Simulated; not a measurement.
GaSb (zinc blende, F-43m), quasi-harmonic approximation with DFT at the LDA level. At this level the gap is small or closed, and a narrow smearing was used. Dynamical quadrupoles are not included, which affects long acoustic waves in this non-centrosymmetric crystal.

| T (K) | α_L (10⁻⁶/K) | C_P (J/mol/K) | bulk modulus B_T (GPa) | γ |
|---|---|---|---|---|
| 50 | 0.1 | (withheld) | 54.3 | 0.04 |
| 250 | 6.6 | 46.7 | 53.1 | 0.75 |
| 300 | (withheld) | 47.8 | 52.8 | 0.77 |
| 400 | 7.2 | 48.9 | 52.1 | 0.78 |
| 450 | 7.4 | 49.2 | 51.7 | 0.79 |
| 500 | 7.5 | 49.5 | 51.4 | 0.79 |
| 550 | 7.6 | 49.7 | 51.0 | 0.80 |
| 700 | 7.9 | 50.2 | 49.8 | 0.81 |

Fill in the missing entries.


- 50, C_P (J/mol/K): 18.5
- 300, α_L (10⁻⁶/K): 6.9

Whether this phase is the stable one at each condition was not tested.
